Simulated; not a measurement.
## Thickness series in SiC

The reference is SiC in the zinc blende structure (space group F-43m, No. 216).

```xyz
2
Lattice="0.0000 2.1899 2.1899 2.1899 0.0000 2.1899 2.1899 2.1899 0.0000" Properties=species:S:1:pos:R:3 pbc="T T T"
C      3.2848     3.2848     3.2848
Si     0.0000     0.0000     0.0000
```

Cartesian axes are those of the cell as printed.

Free-standing slabs (2 atom(s) a layer) normal to [110] with 15 Å of vacuum; in-plane cell held at bulk.

Levels (PAW): PBE (420 eV, no spin-orbit coupling); r2SCAN (500 eV, scalar-relativistic without spin-orbit coupling).

The base cell above is that of PBE; each level relaxes its own structures.

```
case      band gap, PBE  band gap, r2SCAN
--------  -------------  ----------------
1 layer            zero        (withheld)
2 layers        2.24 eV        (withheld)
3 layers           zero              zero
4 layers        0.67 eV           0.94 eV
5 layers           zero        (withheld)
6 layers        0.46 eV           0.71 eV
7 layers           zero           0.25 eV
```

Q: What belongs in the blanks?

A: 
- 1 layer, band gap, r2SCAN: 0.16 eV
- 2 layers, band gap, r2SCAN: 2.60 eV
- 5 layers, band gap, r2SCAN: 0.26 eV

The two levels differ by at most about 0.36 eV. Near ties aside, they put the cases in the same order.

Whether these cells are dynamically stable was not tested. All final runs are without spin polarisation. Gaps under 0.05 eV, about the width of the smearing, are given as zero. A zero or small gap of SiC can be the functional's error rather than a property of the material.
